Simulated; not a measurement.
A 64-atom cell of Ge on the N site in zinc-blende AlN, charge +1, off equilibrium (a step of a relaxation). Calculation: PBE, PAW (plane waves to 420 eV). 2×2×2 shifted k-points, spin-polarised from a moment of 2 μB. The relaxation began from the geometry relaxed at the charge before, with small random moves. Other starts of this defect can end lower.

```
64
Lattice="8.806 0.000 0.000 0.000 0.000 -8.806 0.000 8.806 0.000" Properties=species:S:1:pos:R:3 pbc="T T T"
Al     0.023    -0.016     0.008
Al    -0.222     2.006    -2.454
Al     2.434     1.999     0.261
Al     2.197    -0.021    -2.201
Ge     1.117     3.321    -1.100
N      1.122     1.025    -3.360
N      3.378     1.055    -1.092
N      3.376     3.298    -3.396
Al    -0.215     4.586     0.265
Al     0.015     6.615    -2.216
Al     2.217     6.586    -0.010
Al     2.433     4.588    -2.482
N      1.116     7.709    -1.098
N      1.114     5.568    -3.365
N      3.343     5.546    -1.096
N      3.320     7.714    -3.301
Al    -0.009    -0.044    -4.431
Al     0.008     2.203    -6.595
Al     2.235     2.200    -4.414
Al     2.219    -0.041    -6.569
N      1.110     3.310    -5.511
N      1.110     1.026    -7.620
N      3.324     1.084    -5.501
N      3.378     3.319    -7.617
Al     0.015     4.411    -4.418
Al    -0.009     6.648    -6.570
Al     2.225     6.648    -4.441
Al     2.205     4.397    -6.596
N      1.108     7.705    -5.499
N      1.121     5.559    -7.626
N      3.324     5.518    -5.497
N      3.317     7.700    -7.701
Al     4.437    -0.037     0.014
Al     4.431     2.177    -2.193
Al     6.613     2.206     0.019
Al     6.588    -0.035    -2.202
N      5.508     3.303    -1.099
N      5.513     1.088    -3.300
N      7.660     1.045    -1.111
N      7.625     3.317    -3.388
Al     4.424     4.397     0.013
Al     4.443     6.642    -2.212
Al     6.588     6.636     0.008
Al     6.603     4.393    -2.206
N      5.515     7.701    -1.099
N      5.510     5.516    -3.307
N      7.658     5.547    -1.082
N      7.708     7.694    -3.303
Al     4.418    -0.008    -4.402
Al     4.456     2.186    -6.559
Al     6.571     2.190    -4.441
Al     6.608    -0.009    -6.600
N      5.513     3.299    -5.500
N      5.504     1.080    -7.692
N      7.697     1.079    -5.488
N      7.618     3.274    -7.610
Al     4.452     4.417    -4.448
Al     4.417     6.611    -6.603
Al     6.609     6.610    -4.403
Al     6.566     4.416    -6.554
N      5.511     7.703    -5.499
N      5.514     5.514    -7.692
N      7.702     5.519    -5.503
N      7.703     7.713    -7.701
```

Which atoms (counted from 1) feel the largest forces, and how much energy is released by the end of this relaxation?


```tsv
atom	Fx	Fy	Fz	size (eV/Å)
N8	0.46	-0.35	0.33	0.67
N39	0.37	0.38	0.32	0.62
N15	0.23	-0.41	-0.38	0.60
N7	-0.60	0.06	0.01	0.60
Al35	-0.42	-0.33	-0.25	0.59
```
Relaxation lowers the energy by 0.14 eV.
